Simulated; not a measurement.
Slip on {100} along <100> across bcc crystals. Tilted periodic cells with one fault, atoms relaxed along the normal alone, height of the stack held; peaks read from 12 or 18 points a line.

Candidates: Mo (bcc), cut in the gap of 1.58 Å; Nb (bcc), cut in the gap of 1.66 Å; Li (bcc), cut in the gap of 1.72 Å; K (bcc), cut in the gap of 2.64 Å. Scalar-relativistic, no spin-orbit coupling.

Question: Rank these by highest fault energy (lowest first), as PBE gives it.

Answer: K (bcc), cut in the gap of 2.64 Å (0.099 J/m²), Li (bcc), cut in the gap of 1.72 Å (0.34 J/m²), Nb (bcc), cut in the gap of 1.66 Å (2.0 J/m²), Mo (bcc), cut in the gap of 1.58 Å (2.9 J/m²)
